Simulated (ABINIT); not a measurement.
Converging the k-point mesh: P (Cm, 4 atoms in the cell)

```
CELL_PARAMETERS angstrom
      1.64672    -5.21380     0.00000
      1.64672     5.21380     0.00000
      0.00000     0.00000     4.35810
ATOMIC_POSITIONS crystal
  P  0.10170 0.89830 0.93087
  P  0.39830 0.60170 0.41940
  P  0.60170 0.39830 0.58060
  P  0.89830 0.10170 0.08060
```

Level of theory: PBE, norm-conserving pseudopotentials (PseudoDojo nc-sr-05 PBE standard) (plane waves; ABINIT).

Base settings: pseudos = [P.upf]; ecut = 22 Ha; ixc = 11; occopt = 3; tsmear = 0.00183747 Ha; ngkpt = 4 4 3; nshiftk = 1; shiftk = 0 0 0; potentials = PseudoDojo nc-sr-05 PBE standard; nband = 15.

Only quantities that move along the ladder and can be compared are tabulated.

The count of work is k-points × plane waves × bands × iterations; it is no time. Core times come from one kind of shared machine, to one figure; runs under 30 s give none.

The starting cell has typed, rounded lattice constants, without a prior relaxation at this level. Its lattice was rescaled by up to half a per cent. One atom was moved a little off its site on purpose. In the base run, with a pressure of about 3 GPa the cell is away from its equilibrium volume at this level.

Steps (ngkpt): 2 2 2; 3 3 2; 3 3 3; 4 4 3; 5 5 4; 6 6 5; 7 7 6; 9 9 7; 10 10 7; 12 12 9.

Problem. What is the coarsest ngkpt that holds the pressure within 0.5 GPa of the last step, with all finer ones?

Solution. 4 4 3, at 0.048 of the last step's count of work; the step before is off by 0.90 GPa.

Problem. What is the coarsest ngkpt that holds the free energy within 5 meV/atom of the last step, with all finer ones?

Solution. 6 6 5, at 0.15 of the last step's count of work and about 0.10 of the last step's time; the step before is off by 7.1 meV/atom.

```tsv
ngkpt	free energy less the last step's (meV/atom)	pressure (GPa)	largest difference of a force vector from the last step's (eV/Å)	count of work / last	core time / last (rough)
2 2 2	294.24	4.92	0.418	0.0084	–
3 3 2	54.14	3.64	0.371	0.022	–
3 3 3	81.64	3.94	0.204	0.028	–
4 4 3	28.25	3.12	0.076	0.048	–
5 5 4	7.08	3.21	0.043	0.093	0.09
6 6 5	2.29	3.08	0.026	0.15	0.10
7 7 6	1.31	3.07	0.012	0.25	0.2
9 9 7	0.14	3.04	0.006	0.45	0.5
10 10 7	0.15	3.04	0.004	0.55	0.5
12 12 9	0.00	3.04	0.000	1.0	1
```
